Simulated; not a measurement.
Output of an unnamed-code run (abridged):

```
WARN output.stress: scf.convergence.dr2_threshold = 1e-7 eV (the SCF's general default) is looser than the 1.4e-9 eV advised for a printed stress (1e-10 eV for …
WARN output.stress: scf.exx.energy_threshold = 1e-6 eV is looser than the 1.4e-7 eV advised for a stress under a hybrid functional (1e-8 eV for each atom of …
WARN dft: RAYON_NUM_THREADS=1 ignored (pool sized by the plan → 1); use --threads N
Pseudopotentials: kind: paw
Pseudopotential: Zn, paw, valence charge 12
Pseudopotential: Ga, paw, valence charge 13
Pseudopotential: O, paw, valence charge 6
Crystal: 14 atoms, lattice volume = 137.534 Å³
Basis set: ecut = 420.4159175005146 eV, 2733 PW (Γ), exchange–correlation on 80×80×80 points (8 copies of the dense FFT grid, shifted against one another)
Bands: 76, of which v1, the nominal top of the filled ones, is band 62 counted from 1 (61 counted from 0)
Symmetry: 48 space group operations
Space group: Fd-3m (ITA 227), of the structure as read, at distance tolerance 5.2e-5 Å
k-points: 4 of 27
PAW frozen core: Zn, regenerated for the run's functional, and the local potential with it
PAW frozen core: Ga, regenerated for the run's functional, and the local potential with it
PAW frozen core: O, regenerated for the run's functional, and the local potential with it
Initial density: superposition of atomic densities (chi_scale 0.1, normalization cell, long waves kept (reshape's long-wave potential 0.05 eV rms))
Initial wavefunctions: pseudopotential atomic-orbital guess
Eigensolver: davidson
Functional: x = pbe(κ = 0.804, μ = 0.2195149727645171), c = pbe(β = 0.06672455060314922), warm-up for x = pbe(κ = 0.804, μ = 0.2195149727645171) + 0.25 (exact − pbe) at short range (hse, ω = 0.20786987370883472 Å⁻¹), c = pbe(β = [...]
   [... inner SCF lines left out ...]
SCF 1 stopped early in 6 iterations: F = -26313.772118 eV  dr2 = 1.28e-4
Functional: x = pbe(κ = 0.804, μ = 0.2195149727645171) + 0.25 (exact − pbe) at short range (hse, ω = 0.20786987370883472 Å⁻¹), c = pbe(β = 0.06672455060314922); HSE06 as pw.x's `hse` composes it (authors' and Libxc's form: `xc: wpbeh`)
Exchange kernel: α = 0.2500, screened, ω = 0.2079 Å⁻¹, Wigner–Seitz truncation, v(0) = 1036.2583 eV·Å³, q-mesh 3×3×3, nearest image of the exchange supercell L = 17.38 Å, pair-density grid 24×24×24, without the augmentation charges, whose exchange [...]
SCF 2 stopped early in 6 iterations: F = -26315.334000 eV  dr2 = 7.54e-6
hybrid outer 1: dexx = +7.105e-2 eV, tail = 3.69e-4 eV
Exchange kernel: α = 0.2500, screened, ω = 0.2079 Å⁻¹, Wigner–Seitz truncation, v(0) = 1036.2583 eV·Å³, q-mesh 3×3×3, nearest image of the exchange supercell L = 17.38 Å, pair-density grid 24×24×24, without the augmentation charges, whose exchange [...]
SCF 3 converged in 5 iterations: F = -26315.330942 eV  dr2 = 1.27e-9
hybrid outer 2: dexx = +5.291e-6 eV, tail = 1.60e-7 eV, Δε = 5.23e-3 eV (about 1.37e-4 eV left of the loop's levels), ΔF = 1.22e-3 eV/Å (tail 4.52e-4)
Exchange kernel: α = 0.2500, screened, ω = 0.2079 Å⁻¹, Wigner–Seitz truncation, v(0) = 1036.2583 eV·Å³, q-mesh 3×3×3, nearest image of the exchange supercell L = 17.38 Å, pair-density grid 24×24×24, without the augmentation charges, whose exchange [...]
SCF 4 converged in 2 iterations: F = -26315.330941 eV  dr2 = 7.82e-10
hybrid outer 3: dexx = +4.482e-9 eV, tail = 2.00e-9 eV, Δε = 1.16e-4 eV (about 1.50e-5 eV left of the loop's levels), ΔF = 1.80e-5 eV/Å (tail 4.54e-5)
hybrid SCF converged: 3 outer / 13 inner (+6 warm-up), last move |dexx| = 4.48e-9 eV, tail = 2.00e-9 eV
Stability not checked (fock_operator)
Free energy (F): -26315.330941 eV
Frozen-core exchange: fock
Harris-Foulkes:  -26315.330941 eV  (|F-HF|=1.82e-11)
Internal energy: -26315.330941 eV  (E = F + TS)
E sigma→0 (E₀):  -26315.330941 eV
Fermi energy:    10.143423 eV
--- Per-component energies (eV) ---
  E_band       = -143.255311
  E_kinetic    = 2115.408739
  E_local      = -11007.590604  (includes V_loc(G=0)·N_el)
  E_nonlocal   = 1733.235321
  E_hartree    = 5657.673744
  E_xc         = -787.270938
  E_vxc        = -842.245561  (∫ρ·V_xc dr)
  E_exx        = -436.367258  (= α·E_x^exact, valence–valence)
  E_paw        = -12891.736295  (= ΣΔE_a)
  E_vpaw       = -2584.680928  (= ΣTr[D̂ρ^β])
  E_aug_tail   = 0.005665  (compensation charges beyond the density's cutoff)
  E_ewald      = -10700.206377
  E_core_change = 1.517063  (= ΣΔE_core)
  E_smearing   = -0.000000  (= −TS)
  E_closure    = -0.000001  (closes the sum)
  Σ components = -26315.330941   (vs F -26315.330941, Δ=3.64e-12)
--- Forces (eV/Å), atoms counted from 1 ---
  atom   1  Zn     0.00000000     0.00000000     0.00000000
  atom   2  Zn     0.00000000     0.00000000    -0.00000000
  atom   3  Ga    -0.00000000     0.00000000    -0.00000000
  atom   4  Ga    -0.00000000     0.00000000     0.00000000
  atom   5  Ga    -0.00000000     0.00000000     0.00000000
  atom   6  Ga    -0.00000000     0.00000000    -0.00000000
  atom   7  O      0.07241969    -0.07241969     0.07241969
  atom   8  O      0.07241969     0.07241969     0.07241969
  atom   9  O     -0.07241969     0.07241969     0.07241969
  atom  10  O     -0.07241969    -0.07241969     0.07241969
  atom  11  O      0.07241969     0.07241969    -0.07241969
  atom  12  O      0.07241969    -0.07241969    -0.07241969
  atom  13  O     -0.07241969    -0.07241969    -0.07241969
  atom  14  O     -0.07241969     0.07241969    -0.07241969
  max |Σ_I F_I| component: 8.33e-17 eV/Å
--- Stress (GPa, compression-positive) ---
       11.641766       0.000000      -0.000000
       -0.000000      11.641766       0.000000
       -0.000000       0.000000      11.641766
  P = ⅓ Tr σ = 11.6418 GPa (116.418 kbar)
  The stress holds the Pulay correction. Without it, at fixed plane waves, as pw.x and ABINIT print it: P = 11.1737 GPa
--- Band table (eV) ---
  k-point 0: bands = ["-12.9887", "-11.2902", "-11.2088", "-11.2088", "-11.2088", "-10.8299", "-10.8299", "-10.8299", "-6.7428", "-6.7428", "-6.7152", "-6.5724", "-6.5724", "-6.5724", "-6.4838", "-6.4838", "-6.4838", "-6.3762", "-6.3762", "-6.2669", [...]
  k-point 1: bands = ["-12.6794", "-11.6472", "-11.1841", "-11.1734", "-11.1734", "-10.9605", "-10.8874", "-10.8874", "-6.6798", "-6.6798", "-6.6261", "-6.5747", "-6.4616", "-6.4431", "-6.4431", "-6.4332", "-6.4332", "-6.3418", "-6.3384", "-6.3384", [...]
  k-point 2: bands = ["-12.5608", "-11.7103", "-11.1960", "-11.1477", "-11.1477", "-11.0283", "-10.9330", "-10.9330", "-6.6665", "-6.6202", "-6.5797", "-6.5516", "-6.4840", "-6.4455", "-6.4455", "-6.4126", "-6.4126", "-6.3722", "-6.3684", "-6.2991", [...]
  k-point 3: bands = ["-12.3085", "-11.9382", "-11.3356", "-11.1582", "-11.1392", "-10.9542", "-10.9445", "-10.9416", "-6.6320", "-6.5884", "-6.5773", "-6.5333", "-6.4804", "-6.4346", "-6.4050", "-6.3985", "-6.3898", "-6.3541", "-6.3275", "-6.3011", [...]
```

The structure:

```
CELL_PARAMETERS angstrom
      0.00000     4.09694     4.09694
      4.09694     0.00000     4.09694
      4.09694     4.09694     0.00000
ATOMIC_POSITIONS crystal
  Zn 0.50000 0.50000 0.50000
  Zn 0.75000 0.75000 0.75000
  Ga 0.12500 0.12500 0.62500
  Ga 0.12500 0.62500 0.12500
  Ga 0.12500 0.12500 0.12500
  Ga 0.62500 0.12500 0.12500
  O  0.88651 0.34047 0.88651
  O  0.36349 0.36349 0.36349
  O  0.34047 0.88651 0.88651
  O  0.36349 0.36349 0.90953
  O  0.88651 0.88651 0.34047
  O  0.90953 0.36349 0.36349
  O  0.88651 0.88651 0.88651
  O  0.36349 0.90953 0.36349
```

Problem. Write an input that gives this output.

Solution. Other spellings and defaults could give the same log, and not every line can be read from it. The input that was run (DFT, HSE06, plane waves, PAW files made with PBE):

Unnamed-code input:
```yaml
# Zn(GaO2)2
crystal:
  lattice:
    - [0.000000, 4.096943, 4.096943]
    - [4.096943, 0.000000, 4.096943]
    - [4.096943, 4.096943, 0.000000]
  atoms:
    - { symbol: Zn, position: [0.500000, 0.500000, 0.500000] }
    - { symbol: Zn, position: [0.750000, 0.750000, 0.750000] }
    - { symbol: Ga, position: [0.125000, 0.125000, 0.625000] }
    - { symbol: Ga, position: [0.125000, 0.625000, 0.125000] }
    - { symbol: Ga, position: [0.125000, 0.125000, 0.125000] }
    - { symbol: Ga, position: [0.625000, 0.125000, 0.125000] }
    - { symbol: O, position: [0.886510, 0.340470, 0.886510] }
    - { symbol: O, position: [0.363490, 0.363490, 0.363490] }
    - { symbol: O, position: [0.340470, 0.886510, 0.886510] }
    - { symbol: O, position: [0.363490, 0.363490, 0.909530] }
    - { symbol: O, position: [0.886510, 0.886510, 0.340470] }
    - { symbol: O, position: [0.909530, 0.363490, 0.363490] }
    - { symbol: O, position: [0.886510, 0.886510, 0.886510] }
    - { symbol: O, position: [0.363490, 0.909530, 0.363490] }
basis:
  ecutwfc: 30.9 Ry
kpoints:
  mp_grid: { grid: [3, 3, 3] }
hamiltonian:
  xc: hse06
  pseudopotentials: { paw: { folder: ./paw }, kind: paw }
scf:
  occupations: { method: gaussian, width: 0.0007 Ry }
output:
  forces: true
  eigenvalues: true
  stress: true
```

The starting cell comes from a database of computed structures (which also holds hypothetical and non-ambient phases and stackings), without a prior relaxation at this level. Its lattice was rescaled by a random factor within 2.5 % of one. With a pressure of about 12 GPa the cell is away from its equilibrium volume at this level. The unnamed code's pressure includes its estimate of the finite-basis (Pulay) stress.

The unnamed code is a first-principles code.
